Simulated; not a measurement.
Starting structure for the (111)B surface of zinc-blende GaAs, As-terminated, 2x2 with 3 OH on 4 top atoms (bottom of the slab: 3 H on 4 bottom sites).

```
CELL_PARAMETERS angstrom
      8.12558     0.00000     0.00000
     -4.06279     7.03696     0.00000
      0.00000     0.00000    31.00000
ATOMIC_POSITIONS crystal
  Ga 0.33333 0.16667 0.31256
  Ga 0.83333 0.16667 0.31256
  Ga 0.33333 0.66667 0.31256
  Ga 0.83333 0.66667 0.31256
  As 0.16667 0.33333 0.33932
  As 0.66667 0.33333 0.33932
  As 0.16667 0.83333 0.33932
  As 0.66667 0.83333 0.33932
  Ga 0.16667 0.33333 0.41957
  Ga 0.66667 0.33333 0.41957
  Ga 0.16667 0.83333 0.41957
  Ga 0.66667 0.83333 0.41957
  As 0.00000 0.00000 0.44632
  As 0.50000 0.00000 0.44632
  As 0.00000 0.50000 0.44632
  As 0.50000 0.50000 0.44632
  Ga 0.00000 0.00000 0.52658
  Ga 0.50000 0.00000 0.52658
  Ga 0.00000 0.50000 0.52658
  Ga 0.50000 0.50000 0.52658
  As 0.33333 0.16667 0.55333
  As 0.83333 0.16667 0.55333
  As 0.33333 0.66667 0.55333
  As 0.83333 0.66667 0.55333
  Ga 0.33333 0.16667 0.63359
  Ga 0.83333 0.16667 0.63359
  Ga 0.33333 0.66667 0.63359
  Ga 0.83333 0.66667 0.63359
  As 0.16667 0.33333 0.66034
  As 0.66667 0.33333 0.66034
  As 0.16667 0.83333 0.66034
  As 0.66667 0.83333 0.66034
  H  0.33333 0.16667 0.26127
  H  0.83333 0.16667 0.26127
  H  0.33333 0.66667 0.26127
  O  0.16667 0.33333 0.72002
  H  0.26266 0.33333 0.73873
  O  0.66667 0.33333 0.72002
  H  0.76266 0.33333 0.73873
  O  0.16667 0.83333 0.72002
  H  0.26266 0.83333 0.73873
```

These are PBE (plane waves to 420 eV, PAW) values and carry that method's errors.

Slab: 41 atoms, 14.8 Å thick at the start with caps and adatoms; k 3x3x1, smearing 0.025 eV, dipole-corrected; 8 atoms held, the rest relaxed; no symmetry held; no spin, no spin-orbit, no U. Held atoms (counted from 1): 9, 10, 11, 12, 13, 14, 15, 16.

### Question
Which atoms move most when this structure relaxes, how far, and what energy is gained?

### Answer
the energy falls by 1.60 eV; like top atoms buckled by 0.3 Å. It is one candidate, not shown to be the stable structure of the face. Moves over a fifth of the largest (Å, atoms counted from 1):

```
atom     Δx     Δy     Δz
----  -----  -----  -----
H41   -0.24   0.95  -0.54
H39   -0.66   0.06  -0.23
O38   -0.55  -0.32  -0.25
H37    0.32  -0.01  -0.54
Ga4   -0.01   0.00   0.53
As32  -0.01   0.00   0.46
O36    0.15  -0.08  -0.19
O40    0.01   0.17  -0.19
```

Path of the relaxation:

```json
[
 {"step": "1", "E − E_final (eV)": "1.596"},
 {"step": "4", "E − E_final (eV)": "0.073"},
 {"step": "6", "E − E_final (eV)": "0.029"},
 {"step": "9", "E − E_final (eV)": "0.015"},
 {"step": "11", "E − E_final (eV)": "0.012"},
 {"step": "14", "E − E_final (eV)": "0.004"},
 {"step": "17", "E − E_final (eV)": "0.001"},
 {"step": "20", "E − E_final (eV)": "0.000"}
]
```
